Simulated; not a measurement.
## Converging the plane-wave cutoff: KNbO₃ (cubic perovskite with K moved off its site, hence P4mm; 5 atoms in the cell)

```yaml
crystal:
  lattice:
    - [3.99990, 0.00000, 0.00000]
    - [0.00000, 3.99990, 0.00000]
    - [0.00000, 0.00000, 3.99990]
  atoms:
    - { symbol: K, position: [0.00000, 0.00000, 0.01250] }
    - { symbol: Nb, position: [0.50000, 0.50000, 0.50000] }
    - { symbol: O, position: [0.50000, 0.00000, 0.50000] }
    - { symbol: O, position: [0.00000, 0.50000, 0.50000] }
    - { symbol: O, position: [0.50000, 0.50000, 0.00000] }
```

Method of the run: PBEsol, default PAW files made with PBE (plane waves).

Base settings: basis.ecutwfc = 420 eV; kpoints.mp_grid.grid = 6 6 6; hamiltonian.xc = pbesol; hamiltonian.pseudopotentials = {kind: paw} (the program's default PAW files); scf.occupations.method = fermi_dirac; scf.occupations.width = 0.01 eV.

The second cell is the first with its lattice scaled by 0.98.

The mesh stays at the base's, so the ladder's end is converged at best in this setting alone.

The first pressure column holds the program's estimate of the finite-basis (Pulay) stress, which hides part of the cutoff error; the other is without it.

Only quantities that move along the ladder and can be compared are tabulated.

The count of work is k-points × plane waves × bands × iterations; it is no time. 

The starting cell has typed, rounded lattice constants, without a prior relaxation at this level. Its lattice was rescaled by up to half a per cent. The K atom was moved a little off its site on purpose, so this is not the tetragonal ferroelectric phase, which has the same space group.

| basis.ecutwfc | free energy less the last step's (meV/atom) | energy of the compressed cell less the first (meV/atom) | pressure (GPa) | pressure without the Pulay estimate (GPa) | largest difference of a force vector from the last step's (eV/Å) | count of work / last |
|---|---|---|---|---|---|---|
| 145 eV | 17295.97 | 237.75 | 31.48 | -457.25 | 0.195 | 0.084 |
| 170 eV | 9410.49 | 264.28 | 29.48 | -310.61 | 0.074 | 0.12 |
| 190 eV | 5637.38 | 77.62 | 12.08 | -220.88 | 0.084 | 0.095 |
| 210 eV | 3309.98 | 69.13 | 0.28 | -151.96 | 0.105 | 0.15 |
| 230 eV | 1981.73 | 2.87 | -3.56 | -104.29 | 0.070 | 0.15 |
| 250 eV | 1155.17 | 6.30 | -6.18 | -69.46 | 0.010 | 0.18 |
| 295 eV | 345.20 | 13.22 | -3.31 | -27.41 | 0.009 | 0.16 |
| 335 eV | 101.23 | 18.57 | -1.78 | -11.07 | 0.001 | 0.22 |
| 380 eV | 20.37 | 19.55 | -1.82 | -4.23 | 0.000 | 0.25 |
| 420 eV | 4.40 | 19.48 | -1.84 | -2.43 | 0.000 | 0.30 |
| 460 eV | 1.26 | 19.47 | -1.84 | -1.93 | 0.000 | 0.29 |
| 505 eV | 0.90 | 19.48 | -1.84 | -1.84 | 0.000 | 0.40 |
| 565 eV | 0.76 | 19.46 | -1.84 | -1.86 | 0.000 | 0.47 |
| 630 eV | 0.55 | 19.45 | -1.84 | -1.85 | 0.000 | 0.57 |
| 735 eV | 0.46 | 19.44 | -1.84 | -1.85 | 0.000 | 0.72 |
| 840 eV | 0.27 | 19.44 | -1.84 | -1.86 | 0.000 | 0.87 |
| 1010 eV | 0.00 | 19.43 | -1.85 | -1.85 | 0.000 | 1.0 |

Coarsest basis.ecutwfc that holds the energy of the compressed cell less the first within 2 meV/atom of the last step, with all finer ones: 335 eV, at 0.22 of the last step's count of work; the step before is off by 6.2 meV/atom.

Coarsest basis.ecutwfc that holds the pressure within 0.5 GPa of the last step, with all finer ones: 335 eV, at 0.22 of the last step's count of work; the step before is off by 1.5 GPa.

Coarsest basis.ecutwfc that holds the forces within 0.005 eV/Å of the last step, with all finer ones: 335 eV, at 0.22 of the last step's count of work; the step before is off by 0.009 eV/Å.

The energy difference between the two cells stays within 1 meV/atom of the last step's from 335 eV on, the total only from 505 eV on: much of the error is common to both cells and cancels.

At the lowest cutoff the pressure without the Pulay estimate lies 455 GPa under the last step's, the usual sign of Pulay stress in an incomplete plane-wave basis.

Keys are those of the program.
